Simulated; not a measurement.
A set of cells, compared by their band gap.

Cell A: Si (diamond, Fd-3m), 2 atoms in the cell, k-point mesh 10×10×10 on the run's own vectors.
```yaml
crystal:
  lattice:
    - [0.00000, 2.73485, 2.73485]
    - [2.73485, 0.00000, 2.73485]
    - [2.73485, 2.73485, 0.00000]
  atoms:
    - { symbol: Si, position: [0.75000, 0.75000, 0.75000] }
    - { symbol: Si, position: [0.50000, 0.50000, 0.50000] }
```

Cell B: Si (I4₁/amd), 2 atoms in the cell; this is a cell whose start was taken from, or built on, an entry of a structure database, and that this text hasn't matched to a measured one, k-point mesh 14×14×14 on the run's own vectors.
```
Si
1.0
    0.00000     0.00000     2.67006
   -2.39840     2.39840     1.33503
   -2.39840    -2.39840     1.33503
Si
2
Cartesian
  0.00000   0.00000   1.33503
 -2.39840   0.00000   3.33758
```

Plane-wave PAW calculations with the program, its PAW set soft_1, cutoff 500 eV. The structures are at rest with PBE; other levels are single points on them. Neutral cells; Fermi-Dirac smearing of at most 0.05 eV in the solids, energies taken to zero width. The lattices are those relaxed with PBE, so at other levels the solids can be strained. A dispersion term ran beside these levels; it doesn't touch the electrons. Gaps are highest filled to lowest empty Kohn-Sham level on the run's k-point mesh, states of defects and surfaces included; edges off the mesh make the true gap smaller, and under 0.08 eV counts as none; a gap is called direct where the least direct separation is within 0.02 eV of it.

Question: Predict the band gap (eV) of each cell with r2SCAN.

Answer: 
```
cell           r2SCAN
----  ---------------
A     0.80 (indirect)
B                none
```

With r2SCAN the value of A exceeds that of B by 0.8 eV.
